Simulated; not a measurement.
Take AlN in the wurtzite structure (space group P6_3mc, No. 186) as the base.

```xyz
4
Lattice="3.1303 0.0000 0.0000 -1.5651 2.7109 0.0000 0.0000 0.0000 5.0181" Properties=species:S:1:pos:R:3 pbc="T T T"
Al     1.5651     0.9036     0.0169
Al     0.0000     1.8073     2.5260
N      1.5651     0.9036     3.1204
N      0.0000     1.8073     0.6114
```

Cartesian axes are those of the cell as printed.

Calculations: PBE (PAW; 420 eV plane waves; no spin-orbit coupling).

Strains are applied to the cell and any free atomic positions relax; under biaxial strain the out-of-plane vector relaxes too.

One change was made to it. Results:

```json
[
 {"quantity": "band gap", "base": "4.03 eV", "after": "3.90 eV"},
 {"quantity": "valence-band top at Γ (three highest levels, from the VBM)", "base": "0.00, -0.20, -0.20 eV", "after": "0.00, -0.28, -0.28 eV"}
]
```

### Question
Name the change that was made.
A. biaxial strain +0.66 %, plane normal [001], relaxed out of plane
B. strain tensor (xx, yy, zz, yz, xz, xy) = (+0.92, −0.57, −0.47, −0.69, +1.22, −0.91) %
C. biaxial strain +3.07 %, plane normal [001], relaxed out of plane
D. biaxial strain −2.24 %, plane normal [001], relaxed out of plane

### Answer
A, biaxial strain +0.66 %, plane normal [001], relaxed out of plane. For comparison, the band gap in the other runs: biaxial strain −2.24 %, plane normal [001], relaxed out of plane gives 4.38 eV; biaxial strain +3.07 %, plane normal [001], relaxed out of plane gives 3.43 eV; strain tensor (xx, yy, zz, yz, xz, xy) = (+0.92, −0.57, −0.47, −0.69, +1.22, −0.91) % gives 3.97 eV.

Whether these cells are dynamically stable was not tested.
